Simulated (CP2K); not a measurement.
CP2K run on Na (P6_3/mmc, 2 atoms in the cell): self-consistent single point.

Method of the run: PBE, GPW, DZVP-MOLOPT-SR-GTH basis, GTH-PBE potentials (GTH_POTENTIALS) (CP2K).

```
Na
1.0
    3.68877     0.00000     0.00000
   -1.84438     3.19457     0.00000
    0.00000     0.00000     6.26919
Na
2
Direct
  0.33333   0.66667   0.25000
  0.66667   0.33333   0.75000
```

Reference input (self-consistent single point, DFT PBE, GPW, DZVP-MOLOPT-SR-GTH basis, GTH-PBE potentials (GTH_POTENTIALS)): CUTOFF = 950 Ry; REL_CUTOFF = 50 Ry; SMEAR/METHOD = METHFESSEL_PAXTON; SIGMA = 0.272 eV; KPOINTS/SCHEME = MONKHORST-PACK 8 8 5; GAMMA_CENTERED = T; XC_FUNCTIONAL = PBE; Na/BASIS_SET = DZVP-MOLOPT-SR-GTH; Na/POTENTIAL = GTH-PBE-q9; METHOD = GPW; EPS_DEFAULT = 1e-11; NGRIDS = 5. This run's input differs from it in these lines:

```diff
@@ -35,3 +35,3 @@
         METHOD METHFESSEL_PAXTON
-        SIGMA [eV] 0.272
+        SIGMA [eV] 0.1
       &END SMEAR
@@ -39,3 +39,3 @@
     &KPOINTS
-      SCHEME MONKHORST-PACK 8 8 5
+      SCHEME MONKHORST-PACK 7 7 4
       GAMMA_CENTERED T
```

The program printed (abridged):

```
 SCF WAVEFUNCTION OPTIMIZATION

  Step     Update method      Time    Convergence         Total energy    Change
     1 NoMix/Diag. 0.30E+00      -     0.70470880       -95.6820176279 -9.57E+01
     2 Broy./Diag. 0.30E+00      -     0.00791408       -95.1854652571  4.97E-01
     3 Broy./Diag. 0.30E+00      -     0.01325787       -95.5573887752 -3.72E-01
     4 Broy./Diag. 0.30E+00      -     0.00046882       -95.6520454492 -9.47E-02
     5 Broy./Diag. 0.30E+00      -     0.00071899       -95.6449356171  7.11E-03
     6 Broy./Diag. 0.30E+00      -     0.00000469       -95.6398743305  5.06E-03
     7 Broy./Diag. 0.30E+00      -     0.00000938       -95.6398974586 -2.31E-05
     8 Broy./Diag. 0.30E+00      -     0.00000038       -95.6398528828  4.46E-05
  *** SCF run converged in     8 steps ***

  Overlap energy of the core charge distribution:               0.00000000000000
  Self energy of the core charge distribution:               -253.88531259649037
  Core Hamiltonian energy:                                     68.48830258544166
  Hartree energy:                                             104.08922799344624
  Exchange-correlation energy:                                -14.33204524883722
  Smearing free energy correction:                             -0.00002561632386
  Fermi energy:                                                 0.04718190368848

  Total energy:                                               -95.63985288277229

 ENERGY| Total FORCE_EVAL ( QS ) energy [hartree]            -95.639858064603473

 FORCES| Atomic forces [hartree/bohr]
   [... lines left out ...]

 STRESS| Analytical stress tensor [bar]
 STRESS|                        x                   y                   z
 STRESS|      x        5.15262014700E+03  -1.28964139020E+02   8.41413904183E-09
 STRESS|      y       -1.28964139020E+02   5.00368979410E+03  -4.34002224680E-09
 STRESS|      z        8.41413904183E-09  -4.34002224680E-09   3.59535904042E+02
 STRESS| 1/3 Trace                                             3.50528194838E+03
```

The run converged in 8 iterations. Against the reference run the free energy drops by 10.2 meV/atom, the pressure moves little (0.38 to 0.35 GPa) and the largest force stays at 0.006 eV/Å. Symmetry makes the forces zero on these sites, so that remainder is numerical error, not a pull towards another structure.

The starting cell comes from a database of computed structures (which also holds hypothetical and non-ambient phases and stackings), without a prior relaxation at this level. Values carry the incompleteness of an atom-centred basis.
